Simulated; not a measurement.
Consider this model of amorphous W$_{16}$Si$_{32}$. The frame is taken from the quench, at a set temperature of 300 K (mean kinetic temperature of the stretch 313 K), run with the CHGNet potential and a short-range wall. The volume is set by the preparation, not predicted. It is a model cell: composition and starting density were chosen by hand, and all elements were melted together. Levels lie close to the Fermi energy in this frame, and no moments were tried. The stretch lasted under a few ps.

```yaml
crystal:
  lattice:
    - [8.97620, 0.00000, 0.00000]
    - [0.00000, 8.97620, 0.00000]
    - [0.00000, 0.00000, 8.97620]
  atoms:
    - { symbol: W, position: [0.66517, 0.47890, 0.11945] }
    - { symbol: W, position: [0.63877, 0.80522, 0.27610] }
    - { symbol: W, position: [0.24522, 0.55982, 0.80285] }
    - { symbol: W, position: [0.84737, 0.29545, 0.91508] }
    - { symbol: W, position: [0.98051, 0.92651, 0.24901] }
    - { symbol: W, position: [0.84078, 0.98848, 0.75531] }
    - { symbol: W, position: [0.00910, 0.73055, 0.63511] }
    - { symbol: W, position: [0.13528, 0.42515, 0.28484] }
    - { symbol: W, position: [0.49789, 0.46938, 0.61362] }
    - { symbol: W, position: [0.11913, 0.14799, 0.83098] }
    - { symbol: W, position: [0.19027, 0.29828, 0.55547] }
    - { symbol: W, position: [0.41929, 0.05516, 0.89015] }
    - { symbol: W, position: [0.43930, 0.30121, 0.30359] }
    - { symbol: W, position: [0.57484, 0.02538, 0.54029] }
    - { symbol: W, position: [0.45474, 0.75781, 0.00638] }
    - { symbol: W, position: [0.13752, 0.67827, 0.08950] }
    - { symbol: Si, position: [0.26599, 0.59318, 0.51496] }
    - { symbol: Si, position: [0.62086, 0.20301, 0.76119] }
    - { symbol: Si, position: [0.75087, 0.07618, 0.31545] }
    - { symbol: Si, position: [0.34930, 0.75705, 0.27361] }
    - { symbol: Si, position: [0.06668, 0.68999, 0.36591] }
    - { symbol: Si, position: [0.42963, 0.01688, 0.29311] }
    - { symbol: Si, position: [0.80804, 0.57897, 0.88243] }
    - { symbol: Si, position: [0.49005, 0.75596, 0.53619] }
    - { symbol: Si, position: [0.03726, 0.01924, 0.52480] }
    - { symbol: Si, position: [0.91195, 0.05551, 0.01187] }
    - { symbol: Si, position: [0.86018, 0.48133, 0.33198] }
    - { symbol: Si, position: [0.36436, 0.49683, 0.10378] }
    - { symbol: Si, position: [0.54473, 0.53449, 0.87618] }
    - { symbol: Si, position: [0.59560, 0.20258, 0.09257] }
    - { symbol: Si, position: [0.91962, 0.23390, 0.63625] }
    - { symbol: Si, position: [0.67817, 0.28926, 0.47486] }
    - { symbol: Si, position: [0.35208, 0.28650, 0.76983] }
    - { symbol: Si, position: [0.65966, 0.94236, 0.99921] }
    - { symbol: Si, position: [0.00383, 0.45678, 0.71826] }
    - { symbol: Si, position: [0.85860, 0.68607, 0.13986] }
    - { symbol: Si, position: [0.57510, 0.86054, 0.75564] }
    - { symbol: Si, position: [0.76638, 0.55942, 0.57628] }
    - { symbol: Si, position: [0.80944, 0.85374, 0.48949] }
    - { symbol: Si, position: [0.28415, 0.24292, 0.06743] }
    - { symbol: Si, position: [0.17906, 0.13778, 0.32048] }
    - { symbol: Si, position: [0.09005, 0.41431, 0.99645] }
    - { symbol: Si, position: [0.54131, 0.55452, 0.36154] }
    - { symbol: Si, position: [0.96543, 0.80366, 0.91084] }
    - { symbol: Si, position: [0.90303, 0.27314, 0.18082] }
    - { symbol: Si, position: [0.30585, 0.02678, 0.61337] }
    - { symbol: Si, position: [0.24258, 0.84315, 0.82338] }
    - { symbol: Si, position: [0.21969, 0.97098, 0.07037] }
```

Method: PBE, scalar-relativistic without spin-orbit coupling (plane waves to 420 eV, PAW). Sampling: one k-point at (1/4, 1/4, 1/4); Fermi-Dirac width 0.1 eV; no spin polarisation. One k-point is coarse where levels lie close to the Fermi energy, as here: forces can move by some tenths of an eV/Å on a denser mesh.

### Question
What static pressure (without the ions' kinetic part) does the frame have on this sampling and cutoff?

### Answer
1.93 GPa

### Question
Which atoms bear the largest forces, and how large is the r.m.s. force component?

### Answer
W16 (2.76 eV/Å along [0.79, 0.61, 0.02]), Si37 (2.58 eV/Å along [0.49, -0.33, 0.80]), W6 (1.70 eV/Å along [-0.38, 0.15, -0.91]), Si43 (1.61 eV/Å along [0.56, 0.12, -0.82]), Si33 (1.51 eV/Å along [0.72, 0.68, 0.15]), W15 (1.46 eV/Å along [-0.99, 0.04, -0.10]), W4 (1.45 eV/Å along [-0.20, 0.40, -0.89]), Si26 (1.38 eV/Å along [0.62, -0.46, 0.64]). The r.m.s. component is 0.63 eV/Å.
